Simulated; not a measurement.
Gap of an H-capped Si nanowire along [111], 14 atoms a period besides the caps at several levels, all on one geometry.

Levels: PBE (plane waves to 420 eV, PAW); r2SCAN (plane waves to 500 eV, PAW); HSE06. Unmarked values and the geometry are of the first. Mesh 1×1×4. No spin polarisation. It repeats along c; a and b span vacuum. An idealised model, cut from the bulk lattice. It keeps the symmetry and period of its start, so it need not be a minimum against all distortions. HSE06 ran on a 1×1×2 mesh and at PBE's edge points.

```json
[
 {"level": "PBE", "gap (eV)": "3.41"},
 {"level": "r2SCAN", "gap (eV)": "3.74"},
 {"level": "HSE06", "gap (eV)": "[?]"}
]
```

Task: Fill in the missing entries.

Result: 
- HSE06, gap (eV): 4.23
